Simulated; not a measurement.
A computed series for CaHBr: response to strain

Take CaHBr (space group P4/nmm, No. 129; a = 3.833 Å, c = 8.240 Å; layered, stacked along the Cartesian z axis) as the base. Axes: x, y, z lie along a, b, c of the conventional cell.

Strains are applied to the cell and any free atomic positions relax; under biaxial strain the out-of-plane vector relaxes too; under stress the whole cell relaxes.

The values are results of r2SCAN (PAW; 500 eV plane waves; no spin-orbit coupling), earlier PAW set, not measurements.

Notes on the quantities. pressure: mean of the normal stresses, compression positive.

```tsv
case	pressure	band gap	shortest interatomic distance
base	0.0 kbar	4.63 eV	2.313 Å
biaxial strain −1.67 %, plane normal [001], relaxed out of plane	9.4 kbar	4.57 eV	2.297 Å
biaxial strain −1.36 %, plane normal [001], relaxed out of plane	7.5 kbar	4.59 eV	2.300 Å
biaxial strain −1.17 %, plane normal [001], relaxed out of plane	6.4 kbar	4.60 eV	2.302 Å
isotropic strain −4.47 %	58.6 kbar	4.45 eV	2.245 Å
isotropic strain −1.55 %	15.6 kbar	4.58 eV	2.292 Å
isotropic strain +0.45 %	-3.8 kbar	4.63 eV	2.319 Å
uniaxial strain ε_yy = +0.98 %	___	___	___
uniaxial stress, 1 GPa tension along x	–	4.57 eV	2.309 Å
```

Task: Complete the table.

Result: 
- uniaxial strain ε_yy = +0.98 %, pressure: -3.5 kbar
- uniaxial strain ε_yy = +0.98 %, band gap: 4.61 eV
- uniaxial strain ε_yy = +0.98 %, shortest interatomic distance: 2.311 Å

Beyond what the load breaks, stability against distortions was not tested. No dispersion term is included, though the crystal is made of layers, chains or molecules, so its spacings can come out too wide.
